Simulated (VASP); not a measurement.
**SiC: band gap against strain**

SiC (zinc blende, F-43m, 10.360 Å³/atom and stress up to 0.27 GPa in the unstrained cell, whose lattice constant was set and not relaxed, cube axes along x, y and z) under an engineering shear γ in the xy plane. PBEsol in VASP (plane waves, PAW), 600 eV, 12×12×12 Γ-centred mesh, Gaussian smearing 0.05 eV; ions are relaxed, or left where forces stay under 0.02 eV/Å, within the symmetry of each cell. Gaps are the smallest on the run's k-mesh, which can miss an edge that lies off it, without spin-orbit coupling; in all rows the valence edge lies at Γ and the conduction edge at about 1.4 Å⁻¹ from Γ.

Here s stands for strain and Eg for gap.

| strain (%) | gap (eV) |
|---|---|
| 0.00 | 1.24 |
| 0.50 | 1.21 |
| 1.00 | 1.18 |
| 1.50 | 1.15 |
| 3.00 | ? |

Fit Eg against s with a straight line, and predict the withheld value at s = 3.00.

Means: s 0.75000, Eg 1.195. About the means, the sum of products is -0.075000 and the sum of squares of s is 1.2500; the slope is their ratio. Least squares gives Eg = 1.240 - 0.0600·s. Residuals (row less fit): 0.000, 0.000, 0.000, 0.000; standard error 0.000 (degrees of freedom: 2). Over these rows the gap moves by about -6 eV per unit strain; the gaps' rounding to 0.01 eV limits this slope more than the scatter does. At the withheld row, Eg = 1.240 - 0.0600 × 3.0 = 1.060 eV. The calculation gives 1.03 eV, 0.030 eV below the prediction. The row lies outside the fitted rows, so this is an extrapolation. The scatter of the fitted rows lies at the last printed digit.

Rows are the converged runs of the series near zero and its far end, less any whose ions stayed unrelaxed beside relaxed ones; series whose fitted rows scatter by over a few per cent of the range, as at a crossing or softening among them, aren't shown in this form. Most that stay on the fit to the last digits aren't either.
